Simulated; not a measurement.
Start from RbCl in the rock salt structure (space group Fm-3m, No. 225; a = 6.6138 Å). Axes: x, y, z lie along the cube axes.

Computed with plane-wave PAW DFT at the r2SCAN level (unnamed code 500 eV), no spin-orbit coupling.

Strains are applied to the cell and any free atomic positions relax; under biaxial strain the out-of-plane vector relaxes too; under stress the whole cell relaxes.

One change was made to it. Results:

The energy goes up by 0.6 meV/atom; the valley order (the lowest conduction-band minima on the path, energy above the VBM, named in the base's zone) becomes Γ 5.61 eV; X along ⟨100⟩ 6.66 eV (base: Γ 5.55 eV; X along ⟨100⟩ 6.67 eV).

Q: What was done to the base?
A. biaxial strain −2.12 %, plane normal [111], relaxed out of plane
B. uniaxial stress, 2 GPa tension along z
C. isotropic strain −0.58 %

A: C, isotropic strain −0.58 %. For comparison, the valley order in the other runs: biaxial strain −2.12 %, plane normal [111], relaxed out of plane gives Γ 5.58 eV; X along [010] 6.63 eV; uniaxial stress, 2 GPa tension along z gives Γ 5.23 eV; X along [100] 6.66 eV.

The levels and masses belong to the bands next to the band gap. Stability under load was not tested beyond the relaxation.
